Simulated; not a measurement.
# A computed series for Mo: response to strain

Consider Mo in the bcc (W type) structure (space group Im-3m, No. 229; a = 3.151 Å; relaxed with 0.1 eV smearing). Axes: x, y, z lie along the cube axes.

Strains are applied to the cell and any free atomic positions relax.

All numbers come from r2SCAN (PAW; 500 eV plane waves; no spin-orbit coupling).

Candidates:
(a) uniaxial strain ε_zz = +1.50 %
(b) uniaxial strain ε_zz = +3.00 %
(c) uniaxial strain ε_zz = +2.00 %
(d) uniaxial strain ε_zz = +0.50 %

Notes on the quantities. energy relative to the base: free energy F.

Q: Order them by energy relative to the base, lowest first.

A: (d) uniaxial strain ε_zz = +0.50 % (+0.6 meV/atom), (a) uniaxial strain ε_zz = +1.50 % (+5.2 meV/atom), (c) uniaxial strain ε_zz = +2.00 % (+9.2 meV/atom), (b) uniaxial strain ε_zz = +3.00 % (+20 meV/atom)

No phonon test of stability was made. The final runs are not spin-polarised.
